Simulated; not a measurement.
O on the 1x1 (001) surface of tetragonal MoSi2 (cut with top plane Si), one in a 2x2 cell, energies for each (41.4 Å²). Energies are against ½ O2(g), without zero-point or thermal terms; each row is named by its start.

Host crystal: tetragonal MoSi2, a metal or without a clear band gap (PBE).

Method: PBE (plane waves to 420 eV, PAW).

Slab: 25 atoms, 6.3 Å thick at the start under the adsorbate (thin: gaps and levels are the slab's own); k 5x5x1, smearing 0.1 eV, dipole-corrected; 12 atoms held, the rest relaxed; each run with such symmetry as its start has; spin where the adsorbate may keep a moment, no spin-orbit, no U, no dispersion correction.

A negative adsorption energy means that the adsorbate is more stable on the surface than in its reference. Heights count from the host atoms within 0.3 Å of the top one.

```csv
starting site,E_ads (eV),height (Å),nearest host atom (Å),bonded to,Δ work function (eV),lateral drift (Å),moment (μB)
top Si,…,1.69,Si 1.56,Si,…,0.0,0.0
over Mo at depth 1.2 Å,…,0.74,Mo 2.20,Mo,0.27,0.0,–
bridge Si-Si (span 3.2 Å),-2.71,1.17,Si 1.77,2 Si,0.36,0.0,–
```

Question: Some entries are withheld; supply them.

Answer: 
- top Si, E_ads (eV): -2.38
- top Si, Δ work function (eV): 1.75
- over Mo at depth 1.2 Å, E_ads (eV): -1.96
